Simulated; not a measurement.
# Input and output of a self-consistent single point for VRu (Pm-3m, 2 atoms in the cell) (unnamed code)

Computed with LDA (PW92), default PAW files made with PBE (plane waves; the unnamed code).

The input file:

Unnamed-code input:
```yaml
# VRu
crystal:
  lattice:
    - [3.011838, 0.000000, 0.000000]
    - [0.000000, 3.011838, 0.000000]
    - [0.000000, 0.000000, 3.011838]
  atoms:
    - { symbol: V, position: [0.500000, 0.500000, 0.500000], spin: 2.0 }
    - { symbol: Ru, position: [0.000000, 0.000000, 0.000000] }
basis:
  ecutwfc: 420.0 eV
kpoints:
  mp_grid:
    grid: [11, 11, 11]
hamiltonian:
  xc: lda
  pseudopotentials:
    kind: paw
magnetization:
  spin_polarized: true
scf:
  occupations:
    method: gaussian
    width: 0.1 eV
output:
  forces: true
  eigenvalues: true
  stress: true
```

The program printed (abridged):

```
WARN dft: RAYON_NUM_THREADS=1 ignored (pool sized by the plan → 1); use --threads N
Pseudopotentials: kind: paw
Pseudopotential: V, paw, valence charge 13
Pseudopotential: Ru, paw, valence charge 16
Crystal: 2 atoms, lattice volume = 27.321 Å³
Basis set: ecut = 420 eV, 515 PW (Γ)
Bands: 20, of which v1, the nominal top of the filled ones, is band 15 counted from 1 (14 counted from 0)
Symmetry: 48 space group operations
Space group: Pm-3m (ITA 221), of the structure as read, at distance tolerance 3.0e-5 Å
Magnetic group: BNS 221.92 (UNI 1594), of the structure as read, at distance tolerance 3.0e-5 Å
k-points: 56 of 1331
PAW frozen core: V, regenerated for the run's functional, and the local potential with it
PAW frozen core: Ru, regenerated for the run's functional, and the local potential with it
Initial density: superposition of atomic densities (chi_scale 0.1, normalization cell)
Starting moments: Σ|m| = 2 μB on 1 of 2 sites
Initial wavefunctions: pseudopotential atomic-orbital guess
Eigensolver: davidson
Functional: x = slater, c = lda
SCF iter   1: F=—  HF=-8621.181629 eV  |F-HF|=—  |Δ(HF+E_count)|=         —  Δρ=1.29e-1 (↑1.29e-1 ↓9.31e-2)  dr2=5.15e0  dr2_m=1.98e0  M=0.255 μB ∫|m|=0.314 μB  β_m=0.30  ethr=3.10e-3  ⟨swp⟩=5.0  Hψ=8792  notcnv=0
Mixer restart at iter 1: flushing history
all-band conjugate gradients solve this SCF's bands
preconditioner: auto → none
SCF iter   2: F=—  HF=-8619.728178 eV  |F-HF|=—  |Δ(HF+E_count)|=    1.45e0  Δρ=8.07e-2 (↑8.07e-2 ↓5.93e-2)  dr2=1.86e0  dr2_m=8.21e-1  M=0.347 μB ∫|m|=0.409 μB  β_m=0.54  ethr=3.10e-3  ⟨swp⟩=2.5  Hψ=4569  notcnv=0  defer=84
SCF iter   3: F=—  HF=-8619.037588 eV  |F-HF|=—  |Δ(HF+E_count)|=   6.91e-1  Δρ=1.32e-2 (↑6.69e-3 ↓1.32e-2)  dr2=4.36e-2  dr2_m=1.66e-2  M=0.404 μB ∫|m|=0.469 μB  β_m=0.71  ethr=3.10e-3  ⟨swp⟩=2.1  Hψ=4040  notcnv=0  defer=84
   [... lines left out ...]
SCF iter  13: F=—  HF=-8619.081840 eV  |F-HF|=—  |Δ(HF+E_count)|=   5.61e-9  Δρ=6.33e-6 (↑6.33e-6 ↓5.76e-6)  dr2=1.89e-10  dr2_m=9.11e-9  M=0.126 μB ∫|m|=0.135 μB  β_m=0.91  ethr=2.43e-10  ⟨swp⟩=1.5  Hψ=2615  notcnv=0  defer=43
SCF iter  14: F=—  HF=-8619.081840 eV  |F-HF|=—  |Δ(HF+E_count)|=   1.65e-9  Δρ=1.85e-6 (↑1.58e-6 ↓1.85e-6)  dr2=2.47e-11  dr2_m=7.35e-10  M=0.126 μB ∫|m|=0.136 μB  β_m=0.95  ethr=1.00e-12  ⟨swp⟩=3.0  Hψ=4680  notcnv=0  defer=43
SCF iter  15: F=—  HF=-8619.081840 eV  |F-HF|=—  |Δ(HF+E_count)|=  1.64e-10  Δρ=1.24e-7 (↑1.13e-7 ↓1.24e-7)  dr2=2.24e-11  dr2_m=6.83e-14  M=0.127 μB ∫|m|=0.137 μB  β_m=0.97  ethr=1.00e-12  ⟨swp⟩=2.7  Hψ=3989  notcnv=0  defer=43
SCF iter  16: F=-8619.081840 eV  HF=-8619.081840 eV  |F-HF|=7.64e-11  |Δ(HF+E_count)|=  7.28e-12  Δρ=2.25e-7 (↑2.25e-7 ↓2.13e-7)  dr2=8.04e-11  dr2_m=1.10e-14  M=0.127 μB ∫|m|=0.137 μB  ethr=1.00e-12  ⟨swp⟩=2.7  Hψ=5621  notcnv=0
SCF 1 converged in 16 iterations: F = -8619.081840 eV  dr2 = 8.04e-11
Crystal: 2 atoms, lattice volume = 27.321 Å³
Initial density: read from a saved state, or passed on in memory by an earlier SCF of this step, an earlier step, the calling program or the single point that …
Starting moments: Σ|m| = 2 μB on 1 of 2 sites; this step starts from the density that it was given
Initial wavefunctions: those read from a saved state, or passed on in memory by an earlier step or the calling program
iter 1 solved again at ethr=1.00e-12 eV; its pass at ethr=3.45e-6 eV (dr2=8.03e-11 eV) is discarded
SCF iter   1: F=—  HF=-8619.081840 eV  |F-HF|=—  |Δ(HF+E_count)|=         —  Δρ=2.25e-7 (↑2.25e-7 ↓2.13e-7)  dr2=8.04e-11  dr2_m=1.16e-14  M=0.127 μB ∫|m|=0.137 μB  ethr=1.00e-12  ⟨swp⟩=1.0  Hψ=11695  notcnv=0
preconditioner: auto → none
SCF iter   2: F=—  HF=-8619.081828 eV  |F-HF|=—  |Δ(HF+E_count)|=   1.18e-5  Δρ=1.92e-4 (↑1.92e-4 ↓1.63e-4)  dr2=5.18e-6  dr2_m=7.16e-6  M=-0.066 μB ∫|m|=0.070 μB  ethr=3.45e-6  ⟨swp⟩=1.0  Hψ=8559  notcnv=0
SCF iter   3: F=—  HF=-8619.081832 eV  |F-HF|=—  |Δ(HF+E_count)|=   4.51e-6  Δρ=5.20e-5 (↑5.20e-5 ↓2.17e-5)  dr2=2.90e-7  dr2_m=3.07e-7  M=-0.058 μB ∫|m|=0.062 μB  ethr=5.86e-8  ⟨swp⟩=1.0  Hψ=5255  notcnv=0
SCF iter   4: F=—  HF=-8619.081840 eV  |F-HF|=—  |Δ(HF+E_count)|=   7.26e-6  Δρ=5.76e-6 (↑3.41e-6 ↓5.76e-6)  dr2=3.39e-9  dr2_m=4.44e-9  M=-0.132 μB ∫|m|=0.142 μB  ethr=3.45e-10  ⟨swp⟩=1.6  Hψ=5264  notcnv=0
SCF iter   5: F=-8619.081840 eV  HF=-8619.081840 eV  |F-HF|=7.79e-10  |Δ(HF+E_count)|=   7.16e-8  Δρ=9.56e-7 (↑7.56e-7 ↓9.56e-7)  dr2=8.73e-10  dr2_m=2.77e-11  M=-0.127 μB ∫|m|=0.137 μB  ethr=3.90e-11  ⟨swp⟩=1.0  Hψ=5760  notcnv=0
an SCF along what the orbitals of the run's state read of its open shells (or to have them read …
Crystal: 2 atoms, lattice volume = 27.321 Å³
   [... lines left out ...]
preconditioner: auto → none
spin-set hold released at iteration 8 (site moments contracting)
iter 21 did not close the SCF: its close was put off for a magnetic moment that had not settled (scf_convergence_deferred on its scf_iter line)
iter 22 did not close the SCF: its close was put off for a magnetic moment that had not settled (scf_convergence_deferred on its scf_iter line)
iter 23 did not close the SCF: its close was put off for a magnetic moment that had not settled (scf_convergence_deferred on its scf_iter line)
iter 24 did not close the SCF: its close was put off for a magnetic moment that had not settled (scf_convergence_deferred on its scf_iter line)
WARN: the starting moments were not kept: the SCF closed with an absolute magnetisation of 1.3e-1 μB, where they sum to 2 μB in size (1 site) …
Absolute magnetization: 0.1372 μB (∫|ρ↑−ρ↓|, with the PAW one-centre terms)
Free energy (F): -8619.081840 eV
Fermi energy:    20.146219 eV
   [... lines left out ...]
--- Stress (GPa, compression-positive) ---
      -16.158019      -0.000000       0.000000
        0.000000     -16.158019       0.000000
        0.000000       0.000000     -16.158019
  P = ⅓ Tr σ = -16.1580 GPa (-161.580 kbar)
  The stress holds the Pulay correction. Without it, at fixed plane waves, as pw.x and ABINIT print it: P = -16.2153 GPa
--- Band table (eV; the first three rows and the last of 112) ---
  k-point 0 ↑: bands = ["-52.9408", "-44.1365", "-22.9253", "-22.9253", "-22.9253", "-18.1958", "-18.1958", "-18.1958", "12.2059", "14.5448", "14.5448", "18.0573", "18.0573", "18.0573", "20.7152", "20.7152", "22.2861", "22.2861", "22.2861", "29.2460"]
  k-point 1 ↑: bands = ["-52.9396", "-44.1357", "-22.9381", "-22.9226", "-22.9226", "-18.2111", "-18.1971", "-18.1971", "12.3807", "14.6293", "14.6727", "18.0360", "18.0360", "18.1200", "20.5685", "20.7692", "22.0064", "22.0064", "22.1946", "28.5804"]
  k-point 2 ↑: bands = ["-52.9362", "-44.1336", "-22.9724", "-22.9154", "-22.9154", "-18.2521", "-18.2008", "-18.2008", "12.8804", "14.8767", "15.0280", "17.9856", "17.9856", "18.3029", "20.1561", "20.9197", "21.3617", "21.3617", "21.9352", "27.0581"]
  k-point 55 ↓: bands = ["-52.8999", "-43.9809", "-23.0567", "-23.0545", "-23.0545", "-18.2425", "-18.2425", "-18.2390", "15.9252", "16.0244", "16.0244", "17.9962", "17.9962", "18.0168", "20.4238", "20.4238", "21.6817", "21.6817", "28.2972", "29.2918"]
```

The run converged, with 46 iterations in all, counting the SCF loops that followed the first.

The starting cell comes from a database of computed structures (which also holds hypothetical and non-ambient phases and stackings), without a prior relaxation at this level. Its lattice was rescaled by up to half a per cent. The moments shrank to a small part of their start, a low-spin state that need not be the lowest. The program warned that a starting moment was not kept. With a pressure of about -16 GPa the cell is away from its equilibrium volume at this level. The unnamed code's pressure includes its estimate of the finite-basis (Pulay) stress.
